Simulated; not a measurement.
Response to strain in La3Se4

Take La₃Se₄ (space group I-43d, No. 220; a = 8.950 Å) as the base. Axes: x, y, z lie along the cube axes.

Strains are applied to the cell and any free atomic positions relax; under stress the whole cell relaxes.

Computed with PBEsol, no spin-orbit coupling.

Notes on the quantities. energy relative to the base: free energy F.

| variant | energy relative to the base | shortest interatomic distance |
|---|---|---|
| base | 0 meV/atom | 3.036 Å |
| uniaxial strain ε_zz = −4.11 % | +19 meV/atom | 2.942 Å |
| uniaxial strain ε_zz = −3.22 % | +11 meV/atom | 2.963 Å |
| uniaxial stress, 8 GPa compression along x | +49 meV/atom | 2.881 Å |
| uniaxial stress, 0.5 GPa tension along z | +0.2 meV/atom | 3.029 Å |

Without a gap, meshes like the base's 6×6×6 leave anisotropic stresses uncertain by several tenths of a GPa, and small strain energies with them. Beyond what the load breaks, stability against distortions was not tested. The final runs are not spin-polarised.
